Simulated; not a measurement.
A calculation on InSe (P-6m2, No. 187; structure not from a measured cell) returned lattice constant a 4.034 Å, lattice parameter c 16.562 Å, equilibrium volume per atom 29.18 Å³/atom.

Task: Which level of theory produced these numbers?
A. LDA
B. PBE-D4
C. PBEsol
D. r²SCAN+rVV10

Result: B, PBE-D4

The others give: LDA 3.973 Å, 16.265 Å, 27.79 Å³/atom; r²SCAN+rVV10 4.019 Å, 16.840 Å, 29.44 Å³/atom; PBEsol 4.009 Å, 16.853 Å, 29.32 Å³/atom.

Unless a cell is named, each level is at its own relaxed cell (LDA 27.79, PBE-D4 29.18, PBEsol 29.32, r²SCAN+rVV10 29.44 Å³/atom).

Caveats: the relaxation could not lower the start's symmetry, so the cell can be a saddle point above a distorted one (LDA, r²SCAN+rVV10, PBEsol, PBE-D4). The program's density-functional and Hartree–Fock values are scalar-relativistic unless marked +SOC, with PAW data made under PBE.
